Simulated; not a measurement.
Worked example: self-consistent single point of FeNiPt6 (P4/mmm, 8 atoms in the cell) in the unnamed code.

Level of theory: LDA (PW92), PAW files made with PBE (plane waves; the unnamed code).

```xyz
8
Lattice="3.8777 0.0000 0.0000 0.0000 3.8777 0.0000 0.0000 0.0000 7.7138" Properties=species:S:1:pos:R:3 pbc="T T T"
Fe     0.0000     0.0000     0.0000
Ni     0.0000     0.0000     3.8569
Pt     1.9389     1.9389     0.0000
Pt     1.9389     1.9389     3.8569
Pt     1.9389     0.0000     1.9188
Pt     1.9389     0.0000     5.7950
Pt     0.0000     1.9389     1.9188
Pt     0.0000     1.9389     5.7950
```
Moments meant for the start (each program seeds them in its own way; μB, in the order of the atoms Fe Ni Pt Pt Pt Pt Pt Pt): 4.0 2.0 0.0 0.0 0.0 0.0 0.0 0.0.

Reference input (self-consistent single point, DFT, PBEsol, plane waves, PAW files made with PBE): kpoints.mp_grid.grid = 6 6 3; hamiltonian.xc = pbesol; hamiltonian.pseudopotentials = {kind: paw} (the program's default PAW files); magnetization.spin_polarized = true; scf.occupations.method = cold; scf.occupations.width = 0.1 eV. This run's input differs from it in these lines:

Unnamed-code input:
```diff
@@ -17,3 +17,3 @@
 hamiltonian:
-  xc: pbesol
+  xc: lda
   pseudopotentials: { paw: { folder: ./paw }, kind: paw }
```

Log, with long lists cut:

```
SCF iter   1: F=—  HF=-83673.369312 eV  |F-HF|=—  |Δ(HF+E_count)|=         —  Δρ=1.10e-1 (↑7.15e-2 ↓1.10e-1)  dr2=1.89e1  dr2_m=5.59e0  M=4.126 μB ∫|m|=4.240 μB  β_m=0.30  ethr=3.10e-3  ⟨swp⟩=5.0  Hψ=11025  notcnv=0  defer=68
Mixer restart at iter 1: flushing history
all-band conjugate gradients solve this SCF's bands
preconditioner: auto → Kerker (q_TF=auto, 2.822 Å⁻¹)
   [... lines left out ...]
SCF iter  23: F=—  HF=-83671.622913 eV  |F-HF|=—  |Δ(HF+E_count)|=   6.02e-8  S|Δr|=    0.00e0  Δρ=2.94e-5 (↑1.42e-5 ↓2.94e-5)  dr2=2.40e-6  dr2_m=6.80e-8  M=4.601 μB ∫|m|=4.811 μB  β_m=0.76  ethr=2.67e-10  ⟨swp⟩=2.0  Hψ=3846  notcnv=0  defer=379  recentre
SCF iter  24: F=-83671.622913 eV  HF=-83671.622913 eV  |F-HF|=5.26e-8  |Δ(HF+E_count)|=   6.65e-8  S|Δr|=    0.00e0  Δρ=5.06e-6 (↑2.80e-6 ↓5.06e-6)  dr2=5.96e-8  dr2_m=3.64e-9  M=4.601 μB ∫|m|=4.811 μB  ethr=7.04e-11  ⟨swp⟩=9.0  Hψ=14841  notcnv=0
SCF 1 converged in 24 iterations: F = -83671.622913 eV  dr2 = 5.96e-8
Stability not checked (fill_not_monotonic)
Magnetization: 4.6013 μB (73.3006 up, 68.6994 down)
Absolute magnetization: 4.8126 μB (∫|ρ↑−ρ↓|, with the PAW one-centre terms)
Spin contamination: 0.2544 ħ² per cell (⟨S²⟩ above its minimum at these occupations)
Per-site moments (μB) at R_I (Å): [(3.1191523338981417, 1.1252293088545697), (0.36314762280210827, 1.1308391158272728), (0.22621625088975914, 1.1252293088545697), (0.18280431099355943, 1.1308391158272728), (0.18968730777287107, 1.1252293088545697), [...]
Free energy (F): -83671.622913 eV
Internal energy: -83671.611902 eV  (E = F + TS)
   [... lines left out ...]
Fermi energy:    21.380337 eV
   [... lines left out ...]
  atom   8  Pt     0.00000000     0.00000000    -0.02508877
--- Stress (GPa, compression-positive) ---
      -12.426502       0.000000       0.000000
        0.000000     -12.426502       0.000000
        0.000000       0.000000     -11.688628
  P = ⅓ Tr σ = -12.1805 GPa (-121.805 kbar)
  The stress holds the Pulay correction. Without it, at fixed plane waves, as pw.x and ABINIT print it: P = -12.2381 GPa
```

The run converged in 24 iterations. Against the reference run the pressure goes from -6.18 to -12.18 GPa, the largest force hardly changes (0.028 to 0.025 eV/Å) and the size of the net moment goes from 0.63 to 0.58 μB/atom.

The starting cell comes from a database of computed structures (which also holds hypothetical and non-ambient phases and stackings), without a prior relaxation at this level. The magnetic order is the one reached from the typed start; others were not searched systematically. With a pressure of about -12 GPa the cell is away from its equilibrium volume at this level. The unnamed code's pressure includes its estimate of the finite-basis (Pulay) stress.
